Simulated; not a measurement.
Consider the following.

```yaml
crystal:
  lattice:
    - [4.38977, 0.00000, 0.00000]
    - [2.19488, 3.80165, 0.00000]
    - [2.19488, -1.26722, 3.44662]
  atoms:
    - { symbol: Cd, position: [0.00539, 0.99730, 0.99191] }
    - { symbol: Se, position: [0.49461, 0.25270, 0.75809] }
```

No spin polarisation.

Method: PBEsol (PAW, no SOC). Γ-centred 9×9×9 mesh, Fermi–Dirac width 0.05 eV.

Problem. What is the computed pressure (mean of the normal stresses, compression positive)?

Solution. -1.15 GPa.

Problem. What is the computed space group?

Solution. R3m (No. 160).

The cells carry an imposed strain or load. No phonon test of stability was made. The cell was made from CdSe in the zinc blende structure (space group F-43m, No. 216) by this change: biaxial strain +2.08 %, plane normal [111], relaxed out of plane.
